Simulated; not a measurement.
## Response to strain in CaO

The parent structure is CaO in the rock salt structure (space group Fm-3m, No. 225).

```
CELL_PARAMETERS angstrom
      0.00000     2.41535     2.41535
      2.41535     0.00000     2.41535
      2.41535     2.41535     0.00000
ATOMIC_POSITIONS crystal
  O  0.00000 0.00000 0.00000
  Ca 0.50000 0.50000 0.50000
```

Cartesian axes are those of the cell as printed.

Strains are applied to the cell and any free atomic positions relax.

Level of theory: PBE (plane waves to 420 eV, PAW, scalar-relativistic without spin-orbit coupling).

Candidates:
(a) strain tensor (xx, yy, zz, yz, xz, xy) = (+0.11, −1.41, +1.26, +0.90, +0.08, +0.29) %
(b) isotropic strain −2.38 %
(c) isotropic strain +0.26 %
(d) strain tensor (xx, yy, zz, yz, xz, xy) = (+0.08, −0.50, +0.29, −0.89, +0.17, +0.33) %

Before the change:

The band gap comes out as 3.66 eV.

Problem. Order them by band gap, lowest first.

Solution. (a) strain tensor (xx, yy, zz, yz, xz, xy) = (+0.11, −1.41, +1.26, +0.90, +0.08, +0.29) % (3.57 eV), (d) strain tensor (xx, yy, zz, yz, xz, xy) = (+0.08, −0.50, +0.29, −0.89, +0.17, +0.33) % (3.60 eV), (b) isotropic strain −2.38 % (3.63 eV), (c) isotropic strain +0.26 % (3.66 eV)

No phonon test of stability was made.

The program is a code for electronic structure.
